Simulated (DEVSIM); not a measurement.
System: Mo/Ta2O5/SiO2/n-Si capacitor, at 300 K.

| layer (left to right) | material | thickness (nm) | Nd (cm⁻³) |
|---|---|---|---|
| 1 | Ta2O5 | 2.10 | - |
| 2 | SiO2 | 0.920 | - |
| 3 | Si | 1000 | 3.3e17 |

Metal gate on the left, work function 4.6 eV. Fixed charge at the semiconductor interface 0 cm⁻² (in units of +e); no interface traps.

This is a model device: material constants are rounded textbook-type values typed into the input, and sizes, dopings and lifetimes were drawn at random. Values at 300 K.

```tsv
parameter	Ta2O5	SiO2	Si
gap (eV)	4.4	9	1.124
affinity (eV)	3.3	0.9	4.05
permittivity	24	3.9	11.7
Nc (cm⁻³)	-	-	2.86e19
Nv (cm⁻³)	-	-	3.1e19
```

DEVSIM, 1D Poisson equation in equilibrium, Boltzmann statistics, complete ionisation; no quantum confinement or tunnelling. Metal contacts follow the ideal Schottky-Mott rule: no Fermi-level pinning, no interface dipoles.

Give the band bending (positive: bands bend down) and minority sheet density.


```json
[
 {"Vg (V)": "-0.7", "ψs (V)": "-0.978", "minority carriers (cm⁻²)": "6.9e11"},
 {"Vg (V)": "-0.4", "ψs (V)": "-0.734", "minority carriers (cm⁻²)": "< 1e8"},
 {"Vg (V)": "-0.1", "ψs (V)": "-0.456", "minority carriers (cm⁻²)": "< 1e8"},
 {"Vg (V)": "0.2", "ψs (V)": "-0.187", "minority carriers (cm⁻²)": "< 1e8"},
 {"Vg (V)": "0.5", "ψs (V)": "0.038", "minority carriers (cm⁻²)": "< 1e8"}
]
```
